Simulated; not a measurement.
Start of a relaxation of HfN(111), Hf-ended-slab on MoSe2 (a run towards one local minimum of the spacing) (MoSe2 trigonal-prismatic (1H); facing atoms over hollows or bridges; layers strained to one cell):

```
CELL_PARAMETERS angstrom
      3.28228     0.00000     0.00000
     -1.64114     2.84254     0.00000
      0.00000     0.00000    31.56900
ATOMIC_POSITIONS crystal
  Se 0.66667 0.33333 0.28509
  Mo 0.33333 0.66667 0.33799
  Se 0.66667 0.33333 0.39089
  Hf 0.00000 0.00000 0.46691
  N  0.66667 0.33333 0.50825
  Hf 0.33333 0.66667 0.54958
  N  0.00000 0.00000 0.59091
  Hf 0.66667 0.33333 0.63224
  N  0.33333 0.66667 0.67357
  Hf 0.00000 0.00000 0.71490
```

These are PBE+D3(BJ) (plane waves to 420 eV, PAW) values and carry that method's errors. No spin–orbit coupling; the runs are not spin-polarised. Its k-point mesh 15×15×1, Fermi–Dirac width 0.05 eV. A dipole correction is on.

Held fixed: the whole cell; x and y of atoms 9, 10 are held; free forces relaxed under 0.012 eV/Å.

Q: What does it relax into, and how much energy is released?

A: The energy falls by 0.364 eV, and the end has space group P3m1, which the start had and the run cannot lower; the largest move of an atom within the cell is 0.375 Å (Se3).

```
CELL_PARAMETERS angstrom
      3.28228     0.00000     0.00000
     -1.64114     2.84254     0.00000
      0.00000     0.00000    31.56900
ATOMIC_POSITIONS crystal
  Se 0.66667 0.33333 0.29059
  Mo 0.33333 0.66667 0.34260
  Se 0.66667 0.33333 0.40277
  Hf 0.00000 0.00000 0.46794
  N  0.66667 0.33333 0.50746
  Hf 0.33333 0.66667 0.54604
  N  0.00000 0.00000 0.58737
  Hf 0.66667 0.33333 0.62953
  N  0.33333 0.66667 0.66805
  Hf 0.00000 0.00000 0.70798
```
